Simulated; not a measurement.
**Response to strain and stress in NiSi**

Base system: NiSi (space group P2_13, No. 198; a = 4.4681 Å; non-magnetic; a cell from a computed database, its experimental status unchecked). Axes: x, y, z lie along the cube axes.

Strains are applied to the cell and any free atomic positions relax; under stress the whole cell relaxes.

Level of theory: PBEsol/PAW, no spin-orbit coupling.

Candidates:
(a) uniaxial stress, 8 GPa tension along x
(b) isotropic strain +4.66 %
(c) uniaxial strain ε_zz = −5.63 %
(d) strain tensor (xx, yy, zz, yz, xz, xy) = (+1.14, −0.22, +0.84, +0.70, +1.05, −0.79) %

Notes on the quantities. energy relative to the base: free energy F.

### Question
Order them by energy relative to the base, lowest first.

### Answer
(d) strain tensor (xx, yy, zz, yz, xz, xy) = (+1.14, −0.22, +0.84, +0.70, +1.05, −0.79) % (+4.2 meV/atom), (a) uniaxial stress, 8 GPa tension along x (+25 meV/atom), (c) uniaxial strain ε_zz = −5.63 % (+31 meV/atom), (b) isotropic strain +4.66 % (+114 meV/atom)

Without a gap, meshes like the base's 11×11×11 leave anisotropic stresses uncertain by several tenths of a GPa, and small strain energies with them. Stability under load was not tested beyond the relaxation. Seeded moments were not kept for the base. All final runs are without spin polarisation.
